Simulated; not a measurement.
Reference: Mg2Ge (Fm-3m), r2SCAN with spin-orbit coupling, rigid bands (plane waves, PAW); axes and stresses refer to this cell.

```
Mg2Ge
1.0
    0.00000     3.18342     3.18342
    3.18342     0.00000     3.18342
    3.18342     3.18342     0.00000
Mg Ge
2 1
Direct
  0.75000   0.75000   0.75000
  0.25000   0.25000   0.25000
  0.00000   0.00000   0.00000
```

The electron conductivity mass is 0.27 mₑ. The hole conductivity mass is 0.45 mₑ and the band gap comes out as 0.38 eV.

**Question.** After one change the values are electron conductivity mass 0.25 mₑ; hole conductivity mass 0.46 mₑ; band gap 0.31 eV. Which change was made?
A) hydrostatic pressure 5 GPa
B) hydrostatic pressure 2 GPa
C) hydrostatic pressure -2 GPa

**Answer.** A, hydrostatic pressure 5 GPa

Masses are for dilute carriers at 300 K, harmonic means over directions unless an axis is named. Stresses and pressures are the targets of the relaxation.  The structure type is held under load, also where the real crystal would transform.
